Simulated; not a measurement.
## CdSe: response to strain

Consider CdSe in the wurtzite structure (space group P6_3mc, No. 186; a = 4.248 Å, c = 6.941 Å). Axes: x lies along a and z along c of the hexagonal cell.

Strains are applied to the cell and any free atomic positions relax.

Computed with LDA, scalar-relativistic without spin-orbit coupling.

Candidates:
(a) uniaxial strain ε_zz = −2.40 %
(b) uniaxial strain ε_zz = −3.00 %
(c) uniaxial strain ε_zz = −0.60 %
(d) uniaxial strain ε_zz = −1.20 %

Notes on the quantities. energy relative to the base: free energy F.

**Question.** Order them by energy relative to the base, lowest first.

**Answer.** (c) uniaxial strain ε_zz = −0.60 % (+0.3 meV/atom), (d) uniaxial strain ε_zz = −1.20 % (+1.1 meV/atom), (a) uniaxial strain ε_zz = −2.40 % (+4.5 meV/atom), (b) uniaxial strain ε_zz = −3.00 % (+7.0 meV/atom)

Stability against distortions was not tested.
